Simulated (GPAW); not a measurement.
A relaxation of cell and atoms of SiSe2 (Ibam, 6 atoms in the cell) with GPAW.

Computed with PBE, GPAW PAW datasets PBE (gpaw-data 1.0.1) (plane waves; GPAW).

```
CELL_PARAMETERS angstrom
     -3.36603     4.76301     2.95965
      3.36603    -4.76301     2.95965
      3.36603     4.76301    -2.95965
ATOMIC_POSITIONS crystal
  Si 0.75000 0.75000 0.00000
  Si 0.25000 0.25000 0.00000
  Se 0.37364 0.68927 0.06291
  Se 0.62636 0.31073 0.93709
  Se 0.12636 0.18927 0.31563
  Se 0.87364 0.81073 0.68437
```

Reference input (self-consistent single point, DFT PBE, plane waves, GPAW PAW datasets PBE (gpaw-data 1.0.1)): mode = pw; ecut = 550 eV; xc = PBE; kpts = 3 3 3; mesh shift (steps) = 0 0 0; occupations.name = fermi-dirac; occupations.width = 0 eV; nbands = -4; convergence.bands = -2; symmetry.symmorphic = false; symmetry.tolerance = 0.0005; maxiter = 150. This run's input differs from it in these lines:

```diff
@@ -1,2 +1,4 @@
 from ase import Atoms
+from ase.filters import FrechetCellFilter
+from ase.optimize import BFGS
 from ase.units import GPa
@@ -21,3 +23,3 @@
             nbands=-4,
-            convergence={'bands': -2},
+            convergence={'density': 1e-05, 'bands': -2},
             symmetry={'symmorphic': False, 'tolerance': 0.0005},
@@ -27,2 +29,10 @@
 atoms.calc = calc
+
+target = FrechetCellFilter(atoms)
+
+opt = BFGS(target, logfile='-')
+converged = opt.run(fmax=0.03, steps=40)
+print('Relaxation converged:', converged)
+print('Cell:', atoms.cell.cellpar().round(4))
+print(atoms.get_scaled_positions().round(5))
```

Output, abridged:

```
     iter     time        total  log10-change:
                         energy   eigst   dens
iter:   1 --:--:--   -27.639532   +0.07
iter:   2 --:--:--   -27.663626   -1.28  -0.97
iter:   3 --:--:--   -27.450939   -1.71  -0.99
iter:   4 --:--:--   -27.438412   -1.85  -1.20
iter:   5 --:--:--   -27.421116   -2.44  -1.62
iter:   6 --:--:--   -27.420970   -3.20  -2.13
iter:   7 --:--:--   -27.419673c  -2.82  -2.17
iter:   8 --:--:--   -27.415732c  -3.35  -2.23
iter:   9 --:--:--   -27.416068c  -4.33  -2.55
iter:  10 --:--:--   -27.415021c  -4.00  -2.51
iter:  11 --:--:--   -27.414942c  -5.13  -3.12
   [... 2 lines left out ...]
iter:  14 --:--:--   -27.414944c  -6.39  -3.82
iter:  15 --:--:--   -27.414943c  -6.57  -3.90
iter:  16 --:--:--   -27.414944c  -7.19  -3.95
iter:  17 --:--:--   -27.414943c  -7.08  -4.00
iter:  18 --:--:--   -27.414943c  -7.41c -4.46
iter:  19 --:--:--   -27.414943c  -7.65c -4.50
iter:  20 --:--:--   -27.414943c  -7.94c -4.58
iter:  21 --:--:--   -27.414943c  -8.22c -4.63
iter:  22 --:--:--   -27.414943c  -8.19c -5.00c
Converged after 22 iterations.

Dipole moment: (-0.000000, -0.000000, 0.000000) |e|*Ang

Energy contributions relative to reference atoms: (reference = -280186.817023)

Kinetic:        +44.639491
Potential:      -42.634404
External:        +0.000000
XC:             -29.305208
Entropy (-ST):   +0.000000
Local:           -0.114823
SIC:             +0.000000
--------------------------
Free energy:    -27.414943
Extrapolated:   -27.414943

Showing only first 2 kpts
 Kpt  Band  Eigenvalues  Occupancy
  0    14      1.34377    2.00000
  0    15      1.48432    2.00000
  0    16      4.77548    0.00000
  0    17      5.14724    0.00000

  1    14      0.83179    2.00000
  1    15      1.88084    2.00000
  1    16      4.25455    0.00000
  1    17      5.29424    0.00000

Fermi level: 2.99262

Gap: 2.224 eV
Transition (v -> c):
   [... lines left out ...]
Direct gap: 2.368 eV
Atomic positions and initial magnetic moments
Free energy:    -27.418475
Fermi level: 2.97567
Gap: 2.212 eV
Direct gap: 2.348 eV
Atomic positions and initial magnetic moments
Free energy:    -27.422793
Fermi level: 2.92696
Gap: 2.180 eV
   [... lines left out ...]
  5 Se   -0.00157    0.00226    0.00000

BFGS:   20 --:--:--      -27.461742        0.012389
Relaxation converged: True
Cell: [  7.0722   7.0722   7.0722 120.0688  81.5136 130.2808]
[[0.75    0.75    0.     ]
 [0.25    0.25    0.     ]
 [0.38499 0.67832 0.06331]
 [0.61501 0.32168 0.93669]
 [0.11501 0.17832 0.29332]
 [0.88499 0.82168 0.70668]]
Energy (eV): -27.461742
Stress (GPa, Voigt): [ 0.0529 -0.0096  0.0236  0.      0.     -0.    ]
```

The run converged. GPAW prints stress with tension positive. 

Summary of the result:
```
Item                                                                                                                              Value
-------------------------------------------------------  ------------------------------------------------------------------------------
Free energy E − TS (from the program's reference atoms)                                                                     -27.4617 eV
Top of the valence band (on the code's own zero)                                                                                0.65 eV
Gap on the k-point mesh                                                                                                         2.27 eV
Pressure                                                                                                                      -0.02 GPa
Largest force (vector length)                                                                                                0.003 eV/Å
Final cell                                               a = 7.0722 Å, b = 7.0722 Å, c = 7.0722 Å, α = 120.07°, β = 81.51°, γ = 130.28°
Final volume per atom                                                                                                          37.51 Å³
Relaxation steps                                                                                                                     20
```

The starting cell comes from a database of computed structures (which also holds hypothetical and non-ambient phases and stackings), without a prior relaxation at this level. Its lattice was rescaled by a random factor within 2.5 % of one. The relaxation keeps the symmetry of its start, so its end need not be a minimum. SiSe2 consists of chains of edge-sharing tetrahedra held together largely by dispersion, which PBE without a correction doesn't describe, so the final spacing between chains and the volume are likely too large.

Cost on one core of a shared machine: roughly 20 min.
